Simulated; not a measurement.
## CdIn2Te4: energy against strain

CdIn2Te4 (I-4, 34.475 Å³/atom and stress up to 0.01 GPa in the relaxed cell, c along z) under a strain ε along a (axis x), the other axes held. PBEsol in a plane-wave DFT program (PAW, default set), 420 eV, 8×8×8 Γ-centred mesh, Fermi-Dirac smearing 0.05 eV; ions are relaxed, or left where forces stay under 0.02 eV/Å, within the symmetry of each cell.

Here s stands for strain and y for E less E0.

| strain (%) | E less E0 (meV/atom) |
|---|---|
| -3.00 | ? |
| -1.50 | 0.92 |
| -0.75 | 0.23 |
| 0.00 | 0.00 |
| 0.75 | 0.22 |
| 1.50 | 0.87 |

**Question.** Fit y against s with a parabola, and predict the withheld value at s = -3.00.

**Answer.** Least squares gives y = 0.001 - 0.0147·s + 0.3975·s². Residuals (row less fit): 0.003, -0.006, -0.001, 0.006, -0.003; standard error 0.007 (degrees of freedom: 2). Twice the quadratic coefficient over the volume, 2 × 0.3975 meV × 10⁴ × 0.1602 / 34.475 Å³, is the elastic constant C11 = 36.9 ± 0.3 GPa (± standard error of the fit, which holds the terms cut off). At the withheld row, y = 0.001 - 0.0147 × (-3.00) + 0.3975 × (-3.00)² = 3.623 meV/atom. The calculation gives 3.77 meV/atom, 0.147 meV/atom above the prediction (3.9 % of the range of y in the table). The row lies outside the fitted rows, so this is an extrapolation. From the scatter of the fitted rows alone, a prediction at this place has a standard error of 0.028 meV/atom, so the miss is 5.2 times that.

A polynomial of degree 3 through the 8 other runs of the series gives 3.76 there, so most of the miss is curvature that the fit leaves out. The start is a measured cell from the literature; how it stands against other phases or cation orders wasn't checked. Spin-orbit coupling is left out, which can shift these values for the heavy elements here. Rows are the converged runs of the series near zero and its far end; series whose fitted rows scatter by over a few per cent of the range, as at a crossing or softening among them, aren't shown in this form, nor equations of state whose B0' disagrees with the runs' pressures. Most that stay on the fit to the last digits aren't either.
